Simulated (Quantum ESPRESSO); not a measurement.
Quantum ESPRESSO 7.5 runs on several systems. Levels: (1) DFT, PBE, plane waves, SSSP 1.1.2 efficiency PBE; (2) DFT, PBE, plane waves, PseudoDojo 0.5 standard norm-conserving PBE (local tails restored to the Coulomb form). Common settings: task = scf, tprnfor = true, tstress = false, diagonalization = david (default), mixing_mode = plain (default), mixing_beta = 0.7 (default), mixing_ndim = 8 (default).

One run each, counts alone.

```tsv
no.	system	kind	level	k_points	ecutwfc	ecutrho	occupations	smearing	degauss	conv_thr	cell edges (Å)	k-points computed	bands	electrons	layout	SCF iterations
1	bcc W, atoms displaced (W10), 10 atoms	metal, long cell	(1)	4×4×1	45 Ry	360 Ry	smearing	mv	0.02 Ry	1e-08 Ry	3.2×3.2×15.8	10	84	140	8 ranks	22
2	fcc Pd with a vacancy, atoms displaced (Pd7), unrelaxed at the host's lattice constant, 7 atoms	metal, bulk	(2)	3×3×3	82 Ry	328 Ry	smearing	mv	0.02 Ry	7e-09 Ry	5.5×5.5×5.5	14	76	126	8 ranks	16
3	Al(111) slab of 7 layers, 1x1, atoms displaced (Al7), unrelaxed, 7 atoms	metal, slab or sheet	(2)	10×10×1	40 Ry	160 Ry	smearing	mv	0.02 Ry	7e-09 Ry	2.9×2.9×26.0, vacuum 12	52	15	21	8 ranks	20
4	graphene sheet, 2x2, atoms displaced (C8), 8 atoms	group-14 elements, slab or sheet	(2)	4×4×1	82 Ry	328 Ry	smearing	mv	0.02 Ry	8e-09 Ry	4.9×4.9×10.0, vacuum 10	10	20	32	8 ranks	10
5	MoS2 sheet, 2x2, atoms displaced (Mo4S8), 12 atoms	compound, slab or sheet	(1)	3×3×1	45 Ry	360 Ry	fixed	not set	not set	1.2e-08 Ry	6.3×6.3×13.1, vacuum 10	5	52	104	8 ranks	27
6	cubic fluorite ZrO2 (Zr2O4), 6 atoms	compound, bulk	(2)	7×7×7	84 Ry	336 Ry	fixed	not set	not set	6e-09 Ry	7.2×3.6×3.6	44	24	48	8 ranks	15
```

Changes, each made alone in every run:
A. mixing_beta: 0.7 (default) → 1

Task: Where does each change help in SCF iterations, and where does it hurt (bar: 25 % and three or more)?

Result: 
- A helps for no system and costs for 1, 3; within the bar: 2, 4, 5, 6.

```
no.  before  A (ratio)
---  ------  ---------
1        22   33 (1.5)
2        16   18 (1.1)
3        20   26 (1.3)
4        10   11 (1.1)
5        27   29 (1.1)
6        15  14 (0.93)
```

Pairs with a ratio agree in their result (bars such as 1.0 meV/atom in energy, 10 meV/Å in forces (largest component)).
